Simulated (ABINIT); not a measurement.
Short convergence ladders for BN (P3m1, 4 atoms in the cell)

```xyz
4
Lattice="1.2457 -2.1577 0.0000 1.2457 2.1577 0.0000 0.0000 0.0000 6.6267" Properties=species:S:1:pos:R:3 pbc="T T T"
B      1.2457     0.7192     1.7067
B      1.2457    -0.7192     4.9700
N      1.2457    -0.7192     1.6567
N      1.2457     0.7192     4.9700
```

Base method: PBE, PAW (JTH v2.0 PBE PAW) (plane waves; ABINIT).

Base settings: pseudos = [B.GGA_PBE-JTH.xml, N.GGA_PBE-JTH.xml]; ecut = 26 Ha; pawecutdg = 52 Ha; pawxcdev = 0; occopt = 3; tsmear = 0.00036749 Ha; ngkpt = 4 4 2; nshiftk = 1; shiftk = 0 0 0; potentials = JTH v2.0 PBE PAW.

The count of work is k-points × plane waves × bands × iterations; it is no time. 

**The cutoff for other potential files**

Level: DFT, PBE, plane waves, norm-conserving pseudopotentials (PseudoDojo nc-sr-05 PBE standard).

In this ladder: pseudos = [B.upf, N.upf]; pawecutdg = default; pawxcdev = default; potentials = PseudoDojo nc-sr-05 PBE standard.

The second cell is the first with its lattice scaled by 0.98.

The mesh stays at the base's, so the ladder's end is converged at best in this setting alone.

Only quantities that move along the ladder and can be compared are tabulated.

```csv
ecut,free energy less the last step's (meV/atom),energy of the compressed cell less the first (meV/atom),pressure (GPa),largest difference of a force vector from the last step's (eV/Å),count of work / last
19 Ha,934.59,64.91,-40.82,0.046,0.11
23 Ha,326.33,61.86,-17.22,0.027,0.14
29 Ha,49.36,48.48,0.59,0.001,0.20
36 Ha,2.84,49.06,6.06,0.000,0.28
42 Ha,0.48,49.01,6.64,0.000,0.35
50 Ha,0.35,49.01,6.63,0.000,0.46
63 Ha,0.20,49.00,6.64,0.000,0.69
84 Ha,0.00,48.99,6.64,0.000,1.0
```

Coarsest ecut that holds the pressure within 0.1 GPa of the last step, with all finer ones: 42 Ha, at 0.35 of the last step's count of work; the step before is off by 0.58 GPa.

Coarsest ecut that holds the forces within 0.01 eV/Å of the last step, with all finer ones: 29 Ha, at 0.20 of the last step's count of work; the step before is off by 0.027 eV/Å.

Coarsest ecut that holds the energy of the compressed cell less the first within 1 meV/atom of the last step, with all finer ones: 29 Ha, at 0.20 of the last step's count of work; the step before is off by 13 meV/atom.

The energy difference between the two cells stays within 1 meV/atom of the last step's from 29 Ha on, the total only from 42 Ha on: much of the error is common to both cells and cancels.

At the lowest cutoff the pressure lies 47.5 GPa under the last step's, the usual sign of Pulay stress in an incomplete plane-wave basis.

**The density cutoff**

The second cell is the first with its lattice scaled by 0.98.

The mesh stays at the base's, so the ladder's end is converged at best in this setting alone.

Only quantities that move along the ladder and can be compared are tabulated.

```csv
pawecutdg,free energy less the last step's (meV/atom),energy of the compressed cell less the first (meV/atom),pressure (GPa)
26 Ha,-3.33,50.55,7.70
32.5 Ha,1.05,50.25,6.84
39 Ha,-1.56,51.06,7.05
52 Ha,0.28,51.04,7.13
65 Ha,-0.14,50.91,7.00
104 Ha,0.00,51.01,7.07
```

Coarsest pawecutdg that holds the energy of the compressed cell less the first within 0.5 meV/atom of the last step, with all finer ones: 39 Ha; the step before is off by 0.75 meV/atom.

Coarsest pawecutdg that holds the free energy within 2 meV/atom of the last step, with all finer ones: 32.5 Ha; the step before is off by 3.3 meV/atom.

Coarsest pawecutdg that holds the pressure within 0.5 GPa of the last step, with all finer ones: 32.5 Ha; the step before is off by 0.63 GPa.

The energy difference between the two cells stays within 1 meV/atom of the last step's from 26 Ha on, the total only from 52 Ha on: much of the error is common to both cells and cancels.

On the base run: the starting cell has typed, rounded lattice constants, without a prior relaxation at this level. Its lattice was rescaled by up to half a per cent. One atom was moved a little off its site on purpose. In the base run, with a pressure of about 7 GPa the cell is away from its equilibrium volume at this level. A gap is left out here, as mesh or smearing make it unsure.
